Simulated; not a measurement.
**BaAg2GeS4, pressure series**

The reference is BaAg2GeS4 (space group I-42m, No. 121; a = 6.8460 Å, c = 8.2794 Å).

Cell and atoms are relaxed at each pressure.

The values are results of PBE, scalar-relativistic without spin-orbit coupling, not measurements.

```
pressure (GPa)  volume per atom (Å³/atom)
--------------  -------------------------
0                                  24.252
0.3                                     ?
0.7                                23.872
1.5                                23.469
3                                  22.797
5                                  22.029
7.5                                21.218
10                                 20.527
```

Task: Fit the third-order Birch–Murnaghan form P(V) = (3B₀/2)[(V₀/V)^(7/3) − (V₀/V)^(5/3)]·[1 + (3/4)(B₀′ − 4)((V₀/V)^(2/3) − 1)] (squares taken in P) to the rows shown and predict the withheld row.

Result: Least squares on the printed values gives V₀ = 24.252 Å³/atom, B₀ = 42.8 GPa, B₀′ = 4.0; this predicts 24.085 Å³/atom, and the run gives 24.089 Å³/atom, 0.004 higher.

Load acts through the strain it causes; cell and atoms are relaxed under it. Stability against distortions was not tested. No other phases were tried under pressure.
